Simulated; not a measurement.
Base system: ZnSe in the zinc blende structure (space group F-43m, No. 216; a = 5.633 Å). Axes: x, y, z lie along the cube axes.

The values are results of an electronic-structure code, PBEsol, PAW, cutoff 420 eV, without spin-orbit coupling, not measurements.

Now apply this change: the cell is scaled by 1.0300 in all directions, atoms relaxed at fixed cell.

Predict the stress tensor and what it implies for the stiffness.

Stress of the strained cell less that of the base (GPa, compression positive):
```
  -4.72    0.00    0.00
   0.00   -4.72    0.00
   0.00    0.00   -4.72
```

Then B = −ΔP/(ΔV/V₀) with ΔV/V₀ = 0.0927 gives secant stiffness values (nonlinear terms included at this strain): B ≈ 51 GPa.

As a check, the harmonic strain energy −½ V₀ Δσ:ε is 30 meV/atom; the computed energy rise is 33 meV/atom.

No phonon test of stability was made.
